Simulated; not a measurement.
## Response to strain in Pt

Consider Pt in the fcc (Cu type) structure (space group Fm-3m, No. 225; a = 3.9719 Å; relaxed with 0.1 eV smearing). Axes: x, y, z lie along the cube axes.

Strains are applied to the cell and any free atomic positions relax; under biaxial strain the out-of-plane vector relaxes too; under stress the whole cell relaxes.

All numbers come from DFT with PBE, PAW potentials and a 420 eV plane-wave cutoff, no spin-orbit coupling, earlier PAW set.

Notes on the quantities. pressure: mean of the normal stresses, compression positive; energy relative to the base: free energy F.

```csv
change,shortest interatomic distance,pressure,energy relative to the base
base,2.809 Å,0.0 GPa,0 meV/atom
"biaxial strain −2.05 %, plane normal [001], relaxed out of plane",2.751 Å,3.6 GPa,+10 meV/atom
"biaxial strain −1.74 %, plane normal [001], relaxed out of plane",2.760 Å,3.0 GPa,+7.3 meV/atom
"biaxial strain −2.26 %, plane normal [110], relaxed out of plane",2.745 Å,3.1 GPa,+12 meV/atom
isotropic strain −2.08 %,2.750 Å,18.5 GPa,+52 meV/atom
tensor shear ε_xy = −2.29 %,2.744 Å,0.5 GPa,+7.6 meV/atom
tensor shear ε_xy = −3.18 %,2.719 Å,___,___
"uniaxial stress, 0.5 GPa tension along x",2.804 Å,–,+0.1 meV/atom
"uniaxial stress, 1 GPa tension along x",2.800 Å,–,+0.4 meV/atom
tensor shear ε_xz = −1.91 %,2.755 Å,0.4 GPa,+5.3 meV/atom
```

Problem. Complete the table.

Solution. 
- tensor shear ε_xy = −3.18 %, pressure: 1.0 GPa
- tensor shear ε_xy = −3.18 %, energy relative to the base: +15 meV/atom

Beyond what the load breaks, stability against distortions was not tested. The final runs are not spin-polarised.
